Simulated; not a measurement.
A self-consistent single point of BeO (P6_3mc, 4 atoms in the cell) with the unnamed code.

Method: PBE (plane waves, PAW; the unnamed code).

```xyz
4
Lattice="2.7210 0.0000 0.0000 -1.3605 2.3564 0.0000 0.0000 0.0000 4.4193" Properties=species:S:1:pos:R:3 pbc="T T T"
Be     0.0000     1.5709     0.0007
Be     1.3605     0.7855     2.2104
O      0.0000     1.5709     1.6676
O      1.3605     0.7855     3.8773
```

Reference input (self-consistent single point, DFT, PBE, plane waves, default PAW files): basis.ecutwfc = 420 eV; kpoints.mp_grid.grid = 7 7 4; hamiltonian.xc = pbe; hamiltonian.pseudopotentials = {kind: paw} (the program's default PAW files); scf.occupations.method = fixed. This run's input differs from it in these lines:

Unnamed-code input:
```diff
@@ -12,3 +12,3 @@
 basis:
-  ecutwfc: 420.0
+  ecutwfc: 735.0
 kpoints:
```

Output (repeated stretches shortened):

```
SCF iter   1: F=—  HF=-1326.418359 eV  |F-HF|=—  |Δ(HF+E_count)|=         —  Δρ=1.14e-3  dr2=3.92e-5  ethr=1.77e-3  ⟨swp⟩=5.4  Hψ=1655  notcnv=0  defer=47
all-band conjugate gradients solve this SCF's bands
preconditioner: auto → none
SCF iter   2: F=—  HF=-1326.418656 eV  |F-HF|=—  |Δ(HF+E_count)|=   2.97e-4  Δρ=5.96e-4  dr2=2.71e-5  ethr=2.45e-7  ⟨swp⟩=2.1  Hψ=723  notcnv=0  defer=48
SCF iter   3: F=—  HF=-1326.418664 eV  |F-HF|=—  |Δ(HF+E_count)|=   8.42e-6  Δρ=5.21e-4  dr2=4.88e-5  ethr=1.69e-7  ⟨swp⟩=2.0  Hψ=528  notcnv=0  defer=48
SCF iter   4: F=—  HF=-1326.418649 eV  |F-HF|=—  |Δ(HF+E_count)|=   1.54e-5  Δρ=9.23e-5  dr2=1.83e-6  ethr=1.69e-7  ⟨swp⟩=2.1  Hψ=436  notcnv=0  defer=48
iter 5 did not close the SCF: its close was put off for the readings that it lacked (scf_convergence_deferred on its scf_iter line)
SCF iter   5: F=-1326.418648 eV  HF=-1326.418648 eV  |F-HF|=2.34e-8  |Δ(HF+E_count)|=   4.93e-7  Δρ=1.72e-5  dr2=6.38e-8  ethr=1.14e-8  ⟨swp⟩=2.6  Hψ=459  notcnv=0  defer=48
SCF iter   6: F=-1326.418648 eV  HF=-1326.418648 eV  |F-HF|=2.50e-11  |Δ(HF+E_count)|=   4.69e-9  Δρ=7.83e-7  dr2=1.12e-10  ethr=3.99e-10  ⟨swp⟩=5.9  Hψ=1510  notcnv=0
SCF 1 converged in 6 iterations: F = -1326.418648 eV  dr2 = 1.12e-10
Free energy (F): -1326.418648 eV
Internal energy: -1326.418648 eV  (E = F + TS)
E sigma→0 (E₀):  -1326.418648 eV
Fermi energy:    5.630354 eV
--- Forces (eV/Å), atoms counted from 1 ---
  atom   1  Be     0.00000000    -0.00000000    -0.02532676
  atom   2  Be    -0.00000000     0.00000000    -0.02532676
  atom   3  O      0.00000000     0.00000000     0.02532356
  atom   4  O      0.00000000    -0.00000000     0.02532356
--- Stress (GPa, compression-positive) ---
       -2.157972       0.000000      -0.000000
        0.000000      -2.157972       0.000000
       -0.000000       0.000000      -2.005069
  P = ⅓ Tr σ = -2.1070 GPa (-21.070 kbar)
  The stress holds the Pulay correction. Without it, at fixed plane waves, as pw.x and ABINIT print it: P = -2.1130 GPa
```

The run converged in 6 iterations. Against the reference run the free energy falls by 3.0 meV/atom, the pressure hardly changes (-2.07 to -2.11 GPa), the largest force stays at 0.025 eV/Å and the gap on the mesh moves little (7.361 to 7.360 eV).

The starting cell comes from a database of computed structures (which also holds hypothetical and non-ambient phases and stackings), without a prior relaxation at this level. Its lattice was rescaled by a random factor within 2.5 % of one. The unnamed code's pressure includes its estimate of the finite-basis (Pulay) stress.
